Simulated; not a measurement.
We consider tetragonal perovskite PbTiO3, described by LDA+SOC (PAW).

Settings: plane-wave cutoff 520 eV, 10×10×8 k mesh (along the axes of the cell as run), Fermi–Dirac smearing 0.01 eV, PAW data made under PBE.

Cell (measured lattice):

```
PbTiO3
1.0
    3.90400     0.00000     0.00000
    0.00000     3.90400     0.00000
    0.00000     0.00000     4.15200
Ti Pb O
1 1 3
Direct
  0.50000   0.50000   0.53652
  0.00000   0.00000   0.99549
  0.50000   0.50000   0.11059
  0.00000   0.50000   0.61570
  0.50000   0.00000   0.61570
```

Problem. Predict the band gap, smallest direct gap on the k points sampled and direct gap at Γ.

Solution. 
band gap: 1.64 eV (indirect)
smallest direct gap on the k points sampled: 2.06 eV
direct gap at Γ: 3.05 eV

Note: cell and atoms aren't relaxed at this level (largest force component 0.22 eV/Å, pressure -6.5 GPa).

The computed numbers hold no vibrational or temperature effects.
